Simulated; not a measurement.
Unnamed-code run on LaNiGe3 (I4mm, 5 atoms in the cell): self-consistent single point.

Method: PBEsol with spin-orbit coupling, PAW files made with PBE (plane waves; the unnamed code).

```
LaNiGe3
1.0
   -2.20741     2.20741     4.85509
    2.20741    -2.20741     4.85509
    2.20741     2.20741    -4.85509
La Ni Ge
1 1 3
Direct
  0.57190   0.57190   0.00000
  0.23409   0.23409   0.00000
  0.82993   0.32993   0.50000
  0.32993   0.82993   0.50000
  0.99096   0.99096   0.00000
```

Reference input (self-consistent single point, DFT, PBEsol, plane waves, PAW files made with PBE): kpoints.mp_grid.grid = 6 6 6; hamiltonian.xc = pbesol; hamiltonian.pseudopotentials = {kind: paw} (an earlier, softer set of the program's PAW files); scf.occupations.method = gaussian; scf.occupations.width = 0.2 eV. This run's input differs from it in these lines:

Unnamed-code input:
```diff
@@ -18,3 +18,6 @@
     paw: { folder: ./paw }
-    kind: paw
+    kind: paw_fr
+magnetization:
+  noncollinear: true
+  spin_orbit: true
 scf:
```

Output (repeated stretches shortened):

```
SCF iter   1: F=—  HF=-24737.643870 eV  |F-HF|=—  |Δ(HF+E_count)|=         —  Δρ=6.61e-2  dr2=7.13e0  dr2_m=0.00e0 (ungated)  ethr=3.10e-3  |M|=0.00e0 ∫|m|=0.00e0 μB  |m|>n=0.0e0 m-floor=0.0e0 τ_xc=0.0e0  β_m=0.30  ⟨swp⟩=5.4  Hψ=10416  notcnv=0
all-band conjugate gradients solve this SCF's bands
preconditioner: auto → Kerker (q_TF=auto, 2.601 Å⁻¹)
spin=Noncollinear: Kerker preconditioning applied to the charge; magnetization (m_x, m_y, m_z) channels mix plain (no charge-response kernel on spin).
   [... lines left out ...]
SCF iter  11: F=—  HF=-24736.179124 eV  |F-HF|=—  |Δ(HF+E_count)|=   3.90e-5  Δρ=2.00e-5  dr2=3.60e-7  dr2_m=0.00e0 (ungated)  ethr=2.58e-9  |M|=0.00e0 ∫|m|=0.00e0 μB  |m|>n=0.0e0 m-floor=0.0e0 τ_xc=0.0e0  β_m=0.98  ⟨swp⟩=2.0  Hψ=4444  notcnv=0  defer=205
SCF iter  12: F=-24736.179123 eV  HF=-24736.179123 eV  |F-HF|=8.31e-9  |Δ(HF+E_count)|=   3.70e-8  Δρ=2.54e-6  dr2=8.39e-9  dr2_m=0.00e0 (ungated)  ethr=1.41e-10  |M|=0.00e0 ∫|m|=0.00e0 μB  |m|>n=0.0e0 m-floor=0.0e0 τ_xc=0.0e0  ⟨swp⟩=12.5  Hψ=12758  notcnv=0
SCF 1 converged in 12 iterations: F = -24736.179123 eV  dr2 = 8.39e-9
Magnetization: |M| = 0.0000 μB,  M = (+0.0000, +0.0000, +0.0000) μB
Absolute magnetization: 0.0000 μB (∫|m|)
  site 0: m = (+0.0000, +0.0000, +0.0000) μB, |m| = 0.0000 μB  (R = 1.33 Å)
  site 1: m = (+0.0000, +0.0000, +0.0000) μB, |m| = 0.0000 μB  (R = 0.97 Å)
  site 2: m = (+0.0000, +0.0000, +0.0000) μB, |m| = 0.0000 μB  (R = 0.99 Å)
  site 3: m = (+0.0000, +0.0000, +0.0000) μB, |m| = 0.0000 μB  (R = 0.99 Å)
  site 4: m = (+0.0000, +0.0000, +0.0000) μB, |m| = 0.0000 μB  (R = 0.97 Å)
Free energy (F): -24736.179123 eV
Internal energy: -24736.138879 eV  (E = F + TS)
E sigma→0 (E₀):  -24736.159001 eV
Entropy (-TS):   -0.040245 eV (-8.049 meV/atom)
Fermi energy:    13.120853 eV
--- Forces (eV/Å), atoms counted from 1 ---
   [... lines left out ...]
  atom   5  Ge    -0.00000000     0.00000000     0.13351797
--- Stress (GPa, compression-positive) ---
       -2.825029       0.000000       0.000000
        0.000000      -2.825029       0.000000
        0.000000       0.000000      -3.411652
  P = ⅓ Tr σ = -3.0206 GPa (-30.206 kbar)
  The stress holds the Pulay correction. Without it, at fixed plane waves, as pw.x and ABINIT print it: P = -3.0759 GPa
```

The run converged in 12 iterations. Its moments are zero by construction: no starting moment was set, so the exchange-correlation magnetic field was held at zero, and magnetic order was not tested. Against the reference run the pressure moves little (-3.01 to -3.02 GPa) and the largest force moves little (0.135 to 0.134 eV/Å).

The starting cell comes from a database of computed structures (which also holds hypothetical and non-ambient phases and stackings), without a prior relaxation at this level. Its lattice was rescaled by a random factor within 2.5 % of one. With a pressure of about -3 GPa the cell is away from its equilibrium volume at this level. The unnamed code's pressure includes its estimate of the finite-basis (Pulay) stress.

Cost on one core of a shared machine: roughly 80 s.
